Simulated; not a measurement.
# Harmonic thermodynamics of AlSb in the zinc blende structure

Per mole of formula units at the relaxed static volume; finite displacements on a 6×6×6 mesh, DFT at the r2SCAN level, k mesh 6×6×6; sums on an interpolated 12×12×12 mesh. Dynamical quadrupoles are not included, which affects long acoustic waves in this non-centrosymmetric crystal. Zero-point energy 7.12 kJ/mol.

```json
[
 {"T (K)": "100", "F_vib (kJ/mol)": "6.19", "S (J/mol/K)": "23.0", "C_V (J/mol/K)": "27.5"},
 {"T (K)": "150", "F_vib (kJ/mol)": "4.71", "S (J/mol/K)": "35.9", "C_V (J/mol/K)": "36.0"},
 {"T (K)": "200", "F_vib (kJ/mol)": "2.63", "S (J/mol/K)": "47.0", "C_V (J/mol/K)": "40.9"},
 {"T (K)": "250", "F_vib (kJ/mol)": "0.04", "S (J/mol/K)": "56.4", "C_V (J/mol/K)": "43.7"},
 {"T (K)": "300", "F_vib (kJ/mol)": "[?]", "S (J/mol/K)": "[?]", "C_V (J/mol/K)": "[?]"},
 {"T (K)": "400", "F_vib (kJ/mol)": "-10.14", "S (J/mol/K)": "77.9", "C_V (J/mol/K)": "47.3"},
 {"T (K)": "600", "F_vib (kJ/mol)": "-27.80", "S (J/mol/K)": "97.4", "C_V (J/mol/K)": "48.7"},
 {"T (K)": "800", "F_vib (kJ/mol)": "-48.76", "S (J/mol/K)": "111.5", "C_V (J/mol/K)": "49.2"},
 {"T (K)": "1000", "F_vib (kJ/mol)": "-72.20", "S (J/mol/K)": "122.5", "C_V (J/mol/K)": "49.4"}
]
```

Problem. What belongs in the gaps?

Solution. 
- 300, F_vib (kJ/mol): -2.99
- 300, S (J/mol/K): 64.6
- 300, C_V (J/mol/K): 45.4

No phase change or melting is allowed for: the numbers belong to this structure as given.
